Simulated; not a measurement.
Input:

```
CELL_PARAMETERS angstrom
      0.00000     1.76884     1.81831
      1.76884     0.00000     1.81831
      1.76884     1.76884     0.00000
ATOMIC_POSITIONS crystal
  B  0.00000 0.00000 0.00000
  N  0.25000 0.25000 0.25000
```

All values below come from PBE, rigid bands (plane waves, PAW, scalar-relativistic). Condition of this run: biaxial stress in (001) of 18 GPa (compression positive) (the target of the relaxation). Cell: cell and atoms relaxed with PBEsol, then loaded as said.

Task: Predict the hole conductivity mass (n e² τ/σ) at 300 K, by direction if it differs.

Result: 0.58 mₑ.

Task: What conductivity effective mass do dilute electrons have at 300 K?

Result: 0.45 (x), 0.45 (y), 0.31 (z) mₑ.

Task: And the band gap?

Result: 4.25 eV at this level; semilocal functionals usually fall short of the measured gap.

Rigid bands, one relaxation time for all states, no polarons. Spin-orbit coupling is left out. Geometry: cell and atoms relaxed with PBEsol.
